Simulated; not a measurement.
# Response to strain in LaMnO3

Base system: LaMnO₃ (space group C2/c, No. 15; ferromagnetic; a cell from a computed database, its experimental status unchecked).

```
LaMnO3
1.0
    4.68395    -2.74656     0.00000
    4.68395     2.74656     0.00000
   -3.05203     0.00000     4.48173
La Mn O
2 2 6
Direct
  0.75200   0.24800   0.25000
  0.24800   0.75200   0.75000
  0.00000   0.50000   0.00000
  0.50000   0.00000   0.50000
  0.23950   0.31032   0.31036
  0.76050   0.68968   0.68964
  0.68968   0.76050   0.18964
  0.31032   0.23950   0.81036
  0.80202   0.19798   0.75000
  0.19798   0.80202   0.25000
```

Cartesian axes are those of the cell as printed.

Strains are applied to the cell and any free atomic positions relax; under biaxial strain the out-of-plane vector relaxes too; under stress the whole cell relaxes.

Calculations: PBEsol (PAW; 420 eV plane waves; no spin-orbit coupling).

Notes on the quantities. energy relative to the base: free energy F; pressure: mean of the normal stresses, compression positive.

```tsv
change	energy relative to the base	pressure	volume per atom
base	0 meV/atom	0.0 GPa	11.53 Å³
biaxial strain −0.17 %, plane normal [001], relaxed out of plane	+0.1 meV/atom	0.3 GPa	11.51 Å³
isotropic strain −4.58 %	?	26.7 GPa	10.02 Å³
isotropic strain −1.18 %	?	5.4 GPa	11.13 Å³
uniaxial stress, 5 GPa compression along z	+4.3 meV/atom	–	11.42 Å³
```

Question: Complete the table.

Answer: 
- isotropic strain −4.58 %, energy relative to the base: +110 meV/atom
- isotropic strain −1.18 %, energy relative to the base: +6.9 meV/atom

Without a gap, meshes like the base's 8×8×8 leave anisotropic stresses uncertain by several tenths of a GPa, and small strain energies with them. Beyond what the load breaks, stability against distortions was not tested. No Hubbard U is applied and the magnetic state is the run's own (LaMnO3 ferromagnetic; its moment falls from 7.4 μB per cell in the base to 5.4 μB at −4.58 % strain). Other magnetic orders, including antiparallel moments on the two Mn atoms of this cell, were not tried and can change the energies and open a gap.
